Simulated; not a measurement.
How the equilibrium lattice constant a of Zr₂O (model structure, started from the Ca2N type, R-3m, No. 166, 3 atoms in the cell) moves with the method

No measured value is used here. a is that of the hexagonal cell; the 3 atoms are those of the primitive rhombohedral cell. c was relaxed too and is clearly shorter under LDA and PBEsol than under PBE, so the order of a isn't that of the volume.

```
level (code)      value (Å)
---------------  ----------
LDA          3.202
PBE          3.198
PBEsol       3.221
r²SCAN  (withheld)
```

Task: Complete the blanks.

Result: 
- r²SCAN, value (Å): 3.170

Cutoffs differ between the levels. The program's density-functional and Hartree–Fock values are scalar-relativistic unless marked +SOC, with PAW data made under PBE.

A model structure was made by putting elements into a prototype or built by hand; it is no filed structure, need not be a known phase, and can be a saddle point held by its symmetry.
